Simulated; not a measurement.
System: MgH2 (Pbcn, No. 60; start mp-569051; the high-pressure γ phase, not the rutile-type α phase stable at ambient pressure). Method: G0W0@PBEsol (hard PAW, contour deformation).

The same calculation (at the PBEsol cell, 9.844 Å³/atom) with different numerical settings; throughout: k mesh 2×2×2:

```json
[
 {"run": "1", "response cutoff (eV)": "100", "empty bands": "493", "quasiparticle gap on the mesh (eV)": "5.407", "quasiparticle gap at Γ (eV)": "5.407", "rough time": "3 core-min"},
 {"run": "2", "response cutoff (eV)": "150", "empty bands": "905", "quasiparticle gap on the mesh (eV)": "5.499", "quasiparticle gap at Γ (eV)": "5.499", "rough time": "9 core-min"},
 {"run": "3", "response cutoff (eV)": "200", "empty bands": "1394", "quasiparticle gap on the mesh (eV)": "5.544", "quasiparticle gap at Γ (eV)": "5.544", "rough time": "30 core-min"},
 {"run": "4", "response cutoff (eV)": "250", "empty bands": "1948", "quasiparticle gap on the mesh (eV)": "5.568", "quasiparticle gap at Γ (eV)": "5.568", "rough time": "100 core-min"},
 {"run": "5", "response cutoff (eV)": "300", "empty bands": "2561", "quasiparticle gap on the mesh (eV)": "___", "quasiparticle gap at Γ (eV)": "___", "rough time": "2 core-h"}
]
```

Question: Fill in the missing entries.

Answer: 
- 5, quasiparticle gap on the mesh (eV): 5.584
- 5, quasiparticle gap at Γ (eV): 5.584

In the column quasiparticle gap on the mesh (eV) the first row differs from the last by -0.177 and the next to last by -0.016.

The last row is no converged limit: other settings stay fixed.

A start named mp-… is a Materials Project structure.
